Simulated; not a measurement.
Model: beta-cristobalite SiO2(111) with single silanols, 2x2 cell, lowest Si atoms H-capped and held; cell 10.3 x 10.3 Å at 60°; in-plane lattice constant set by hand; about 7 Å thick over the host's atoms, 24 atoms held. These are PBE-D3(BJ) (plane waves to 420 eV, PAW) values and carry that method's errors. k mesh 1 x 1 x 1. The slab states were run without spin polarisation. No spin-orbit coupling. No Hubbard U. Results hold for this slab, coverage and mesh. All energies are electronic energies at 0 K, without vibrations. Each state was relaxed from one prepared geometry.

One TaF5 a cell is brought to beta-cristobalite SiO2(111) with single silanols. Relaxed result near the molecule:

```
atom     x (Å)   y (Å)   z (Å)
------  ------  ------  ------
Si(12)   7.459   4.472   7.591
O(18)    9.175   0.990   7.035
O(28)   11.216   5.377   7.457
O(36)    7.591   3.081   6.801
O(41)    8.591   5.545   7.204
O(48)   10.028  -0.382   9.191
H(49)    9.660   0.304   9.776
O(50)    7.599   4.150   9.262
H(51)    6.821   4.421   9.781
O(52)   12.872   4.171   9.199
H(53)   12.937   4.885   9.849
H(55)    9.998   7.760   9.517
Ta(a0)   9.377   3.728  10.565
F(a1)    9.844   5.557  10.261
F(a2)    8.858   1.890  10.725
F(a3)   10.844   3.493  11.679
F(a4)    8.024   4.210  11.792
F(a5)    9.991   3.260   8.842
```

Q: What is the adsorption energy against the free TaF5 and the slab before, and how much of it is dispersion?

A: -1.20 eV (negative: bound); the D3 term gives -0.44 eV of it. Bonds to the surface: O(50)-Ta(a0) 2.24 Å.

Here TaF5 is the monomer. The cristobalite slab is an idealised model of a hydroxylated silica surface, not a relaxed bulk phase.
